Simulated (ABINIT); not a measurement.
# Sensitivity of a calculation on K₂NaAsF₆ (Fm-3m, 10 atoms in the cell) to its settings

```yaml
crystal:
  lattice:
    - [0.00000, 4.33613, 4.33613]
    - [4.33613, 0.00000, 4.33613]
    - [4.33613, 4.33613, 0.00000]
  atoms:
    - { symbol: K, position: [0.25000, 0.25000, 0.25000] }
    - { symbol: K, position: [0.75000, 0.75000, 0.75000] }
    - { symbol: Na, position: [0.50000, 0.50000, 0.50000] }
    - { symbol: As, position: [0.00000, 0.00000, 0.00000] }
    - { symbol: F, position: [0.23839, 0.23839, 0.76161] }
    - { symbol: F, position: [0.76161, 0.76161, 0.23839] }
    - { symbol: F, position: [0.76161, 0.23839, 0.23839] }
    - { symbol: F, position: [0.23839, 0.76161, 0.76161] }
    - { symbol: F, position: [0.23839, 0.76161, 0.23839] }
    - { symbol: F, position: [0.76161, 0.23839, 0.76161] }
```

Base run A: ABINIT 10.0.3 with PBEsol, norm-conserving pseudopotentials (PseudoDojo nc-sr-04 PBEsol standard), self-consistent single point.

Its settings: pseudos = [K.upf, Na.upf, As.upf, F.upf]; ecut = 44 Ha; ixc = -116133; occopt = 1; ngkpt = 3 3 3; nshiftk = 1; shiftk = 0.5 0.5 0.5; potentials = PseudoDojo nc-sr-04 PBEsol standard; nband = 44; kptopt = 1; nstep = 50; tolvrs = 1e-10; diemac = 6.

The starting cell comes from a database of computed structures (which also holds hypothetical and non-ambient phases and stackings), without a prior relaxation at this level. The shifted mesh does not hold Γ, so a gap read on it misses any band edge there.

ΔF is the free energy per atom less that of run A. A dash stands where there is no value to compare (another energy zero or no entropy term, no result, no spin, no clean gap, or a mesh too coarse for one). Total energies depend on the potentials, the functional and any Hubbard or dispersion term, so they are compared only between runs that share all of them.

Run A gave: pressure (GPa) -2.29; largest force (eV/Å) 0.198; gap on the mesh (eV) 4.483.

Runs:
- B: tolvrs: 1e-10 → default; toldfe: default → 0.00037 Ha
- C: ecut: 44 Ha → 26 Ha
- D: ixc: -116133 → -106131; potentials: PseudoDojo nc-sr-04 PBEsol standard → PseudoDojo nc-sr-05 PBE standard [BLYP]
- E: shiftk: 0.5 0.5 0.5 → 0 0 0.5
- F: pseudos: [K.upf, Na.upf, As.upf, F.upf] → [K.GGA_PBE-JTH.xml, Na.GGA_PBE-JTH.xml, As.GGA_PBE-JTH.xml, F.GGA_PBE-JTH.xml]; ecut: 44 Ha → 30 Ha; potentials: PseudoDojo nc-sr-04 PBEsol standard → JTH v2.0 PBE PAW; pawecutdg: default → 60 Ha; pawxcdev: default → 0
- G: tolvrs: 1e-10 → default; toldfe: default → 1e-05 Ha
- H: diemix: default → 1
- I: diemac: 6 → 50; dielng: default → 0.5 bohr

What does run C change against A?

The free energy rises by 1.66 eV/atom, the pressure goes from -2.29 to -102.9 GPa, the largest force goes from 0.198 to 0.034 eV/Å and the gap on the mesh stays at 4.483 eV.

What does run F change against A?

The pressure goes from -2.29 to -2.64 GPa, the largest force hardly changes (0.198 to 0.201 eV/Å) and the gap on the mesh goes from 4.483 to 4.450 eV.

| run | ΔF (meV/atom) | pressure (GPa) | largest force (eV/Å) | gap on the mesh (eV) |
|---|---|---|---|---|
| A | 0.00 | -2.29 | 0.198 | 4.483 |
| B | 0.20 | -1.28 | 0.181 | 4.502 |
| C | 1663.4 | -102.85 | 0.034 | 4.483 |
| D | – | 1.31 | 0.153 | 4.633 |
| E | 0.00 | -2.29 | 0.198 | 4.483 |
| F | – | -2.64 | 0.201 | 4.450 |
| G | 0.00 | -2.28 | 0.198 | 4.483 |
| H | 0.00 | -2.29 | 0.198 | 4.483 |
| I | 0.00 | -2.29 | 0.198 | 4.483 |
